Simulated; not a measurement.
Here is the system:

```
CELL_PARAMETERS angstrom
      5.12953     0.00000     0.00000
      0.00000     5.12953     0.00000
      2.56477    -2.56477     3.57976
ATOMIC_POSITIONS crystal
  K  0.00000 0.00000 0.00000
  I  0.50000 0.50000 0.00000
```

No spin polarisation.

Level of theory: PBE (PAW, no SOC). Γ-centred 8×8×8 mesh, Fermi–Dirac width 0.05 eV.

Q: Predict the band gap and gap character.

A: 
```json
{
  "band_gap": "3.82 eV",
  "gap_character": "direct at Γ"
}
```

Spin-orbit coupling, missing from the scalar runs, can matter with I. The cells carry an imposed strain or load. Whether these cells are dynamically stable was not tested. The cell was made from KI in the rock salt structure (space group Fm-3m, No. 225) by this change: biaxial strain +1.00 %, plane normal [001], relaxed out of plane.
